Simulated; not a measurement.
Run on Rb2NiF4 (I4/mmm, 7 atoms in the cell): relaxation of cell and atoms.

Computed with PBEsol, default PAW files made with PBE (plane waves).

The change in words: atoms on their sites; basis.ecutwfc: 420 eV → 250 eV; relax: default → cell and atoms. Reference geometry:
```
Rb2NiF4
1.0
   -2.04798     2.04798     6.84926
    2.04798    -2.04798     6.84926
    2.04798     2.04798    -6.84926
Rb Ni F
2 1 4
Direct
  0.65013   0.65013   0.00000
  0.35352   0.35352   0.00000
  0.00000   0.00000   0.00000
  0.00000   0.50000   0.50000
  0.50000   0.00000   0.50000
  0.85383   0.85383   0.00000
  0.14617   0.14617   0.00000
```
Moments meant for the start (each program seeds them in its own way; μB, in the order of the atoms Rb Rb Ni F F F F): 0.0 0.0 2.0 0.0 0.0 0.0 0.0.

Reference input (self-consistent single point, DFT, PBEsol, plane waves, default PAW files made with PBE): basis.ecutwfc = 420 eV; kpoints.mp_grid.grid = 3 3 3; hamiltonian.xc = pbesol; hamiltonian.pseudopotentials = {kind: paw} (the program's default PAW files); magnetization.spin_polarized = true; scf.occupations.method = fermi_dirac; scf.occupations.width = 0.01 eV. This run's input differs from it in these lines:

Input:
```diff
@@ -7,3 +7,3 @@
   atoms:
-    - { symbol: Rb, position_ang: [0.000000, -0.000000, 8.905814] }
+    - { symbol: Rb, position_ang: [0.000000, -0.000000, 8.855814] }
     - { symbol: Rb, position_ang: [-0.000000, 0.000000, 4.842698] }
@@ -15,3 +15,3 @@
 basis:
-  ecutwfc: 420.0
+  ecutwfc: 250.0
 kpoints:
@@ -29,2 +29,4 @@
     width: 0.01
+relax:
+  cell: {}
 output:
```

Output, abridged:

```
   [... SCF lines of the steps left out ...]
relax step   1: F+E_penalty+E_count = -15432.03371347 eV  Δ(F+E_penalty+E_count) = +0.000e0 eV  max|allowed force component| = 6.181e-1 eV/Å  Δτ_max = 0.0000 Å  P = -5.077 GPa  Ω = 114.909 Å³  (13 SCF iters, dr2 threshold 1.00e-7 eV, accepted)
relax step   2: F+E_penalty+E_count = -15435.74506968 eV  Δ(F+E_penalty+E_count) = -3.711e0 eV  max|allowed force component| = 5.690e-1 eV/Å  Δτ_max = 0.1106 Å  P = +22.753 GPa  Ω = 107.802 Å³  energy of the carried Pulay correction = +4.154e0 eV  [...]
   [... lines left out ...]
relax step 119: F+E_penalty+E_count = -15432.21791906 eV  Δ(F+E_penalty+E_count) = -7.320e-3 eV  max|allowed force component| = 1.260e-4 eV/Å  Δτ_max = 0.0001 Å  P = -0.000 GPa  Ω = 107.570 Å³  energy of the carried Pulay correction = +7.317e-3 eV  [...]
relax step 120: F+E_penalty+E_count = -15432.12118482 eV  Δ(F+E_penalty+E_count) = +9.673e-2 eV  max|allowed force component| = 1.030e-2 eV/Å  Δτ_max = 0.0000 Å  P = +0.041 GPa  Ω = 107.570 Å³  stress off target by 6.02e-2 GPa  SCF on the basis [...]
basis re-selected at this cell: Δ(F+E_penalty+E_count) = +9.673e-2 eV, ΔP = +0.042 GPa vs the last step
   [... lines left out ...]
Absolute magnetization: 2.1682 μB (∫|ρ↑−ρ↓|, with the PAW one-centre terms)
Free energy (F): -15432.121185 eV
Fermi energy:    6.440182 eV
Error: variable-cell relaxation did not converge after 120 `relax_step` rows, as none of its last 45 fresh-basis SCF(s) at a relaxed cell met both thresholds with a finite energy. The last misses `relax.f_tol` and `relax.cell.stress_tol`: largest allowed force component 1.03e-2 eV/Å (`relax.f_tol` 1.00e-2 eV/Å), stress off the target on the free part of the cell 6.02e-2 GPa (`relax.cell.stress_tol` 5.00e-2 GPa), F+E_penalty+E_count -15432.12118482 eV. The closest is row 117, whose structure comes with this error. Larger ratio of force or stress to its threshold at each such SCF whose figures are numbers: 64.774, 39.630, 21.817, 16.293, 10.607, 11.890, 13.497, 17.331, 17.950, [...]
   [... lines left out ...]
  cell:  # Å, volume = 107.5821 Å³
    - [-2.0046843361144377, 2.004684336114438, 6.692496209012753]
    - [2.0046843361144377, -2.004684336114438, 6.692496209012753]
    - [2.0046843361144377, 2.004684336114438, -6.692496209012753]
  atoms:
    - { symbol: Rb, position: [0.64595667386042, 0.64595667386042, -4.378848502694282e-35] }
    - { symbol: Rb, position: [0.35404332613957945, 0.35404332613957945, -1.3517784794880928e-34] }
    - { symbol: Ni, position: [1.7313502753525757e-20, 1.731350275352567e-20, 1.3477783560008732e-34] }
    - { symbol: F, position: [1.7313502753525787e-20, 0.5, 0.5] }
    - { symbol: F, position: [0.49999999999999994, 1.731350275352571e-20, 0.49999999999999994] }
    - { symbol: F, position: [0.8547258744555409, 0.8547258744555409, -3.3927572752610096e-35] }
    - { symbol: F, position: [0.14527412554445834, 0.14527412554445834, 5.100888400151661e-35] }
```

The relaxation ended unconverged. 

The starting cell comes from a database of computed structures (which also holds hypothetical and non-ambient phases and stackings), without a prior relaxation at this level. Its lattice was rescaled by up to half a per cent. The cutoff lies far below the reference input's 420 eV, so the shrunken cell can't be taken as PBEsol's geometry for this compound. With one Ni in the cell, only ferromagnetic order could be run.

Cost on one core of a shared machine: roughly 3 min.
